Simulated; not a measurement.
Terminations of the (111) surface of fcc Pt, measured from the surface 'clean 1x1'. Atoms come from or go to: Al: fcc Al, Bi: rhombohedral Bi, Cu: fcc Cu, Mg: hcp Mg, Mn: fcc-type Mn, layered antiferromagnet, Mo: bcc Mo, Pt: fcc Pt, Rh: fcc Rh, Sn: beta tin, Te: trigonal Te, Zn: hcp Zn. ΔE is the energy of forming the row's surface from that one (negative: more stable at these reservoirs); the vacuum level's shift is aligned on the shared bottom. No zero-point or thermal terms. These are constructed structures in small cells; real faces may alloy, dewet or reconstruct in larger ones, and not all known structures of the face are among them. The clean slab has six planes and is about 11 Å thick; added layers come on top of that. Fermi-Dirac smearing of 0.1 eV. Bottom of the slabs: a bare face, its two planes held. Relaxed from the named starts with such symmetry as they have, on meshes of like density; energies extrapolated to zero smearing; no spin-orbit coupling, no U. Spin-polarised runs, if any, are marked in brackets, and their order is one that fits the cell; the others ran without spin. A dash marks a value that is undefined for that row (no clear gap, or no work function of a gapped slab) or was not read reliably on its mesh.

Computed with PBE (plane waves to 420 eV, PAW).

```tsv
surface	atoms added per 1x1	ΔE per 1x1 (eV)	shift of the vacuum level (eV)	work function (eV)
a layer of Sn in place of the second plane	-1 Pt, +1 Sn	[?]	0.02	5.70
(√3x√3)R30° surface alloy, Zn on one Pt site of the top plane	-0.333 Pt, +0.333 Zn	-0.36	-0.39	5.31
a pseudomorphic layer of Rh in the host's stacking	+1 Rh	0.38	-0.48	5.20
a pseudomorphic layer of Sn in the host's stacking	+1 Sn	[?]	-2.04	3.64
a layer of Al in place of the second plane	+1 Al, -1 Pt	[?]	-1.10	4.64
a layer of Mg in place of the second plane	+1 Mg, -1 Pt	-1.65	-0.81	4.88
p(2x2) layer of Te, one a cell, on the site that continues the host's stacking	+0.25 Te	-0.48	-1.49	4.19
p(2x2) layer of Bi, one a cell, on the site that continues the host's stacking	+0.25 Bi	[?]	-1.94	3.74
a pseudomorphic layer of Mn in the host's stacking [spin, 4.2 μB a cell]	+1 Mn	0.13	-1.36	4.31
a pseudomorphic layer of Cu in the other hollow	+1 Cu	-0.02	-1.00	4.68
a layer of Mo in place of the second plane	+1 Mo, -1 Pt	-0.72	-1.06	4.67
a layer of Zn in place of the third plane	-1 Pt, +1 Zn	-0.96	0.15	5.86
```

Q: Some entries are withheld; supply them.

A: 
- a layer of Sn in place of the second plane, ΔE per 1x1 (eV): 0.40
- a pseudomorphic layer of Sn in the host's stacking, ΔE per 1x1 (eV): 0.01
- a layer of Al in place of the second plane, ΔE per 1x1 (eV): -2.16
- p(2x2) layer of Bi, one a cell, on the site that continues the host's stacking, ΔE per 1x1 (eV): -0.41
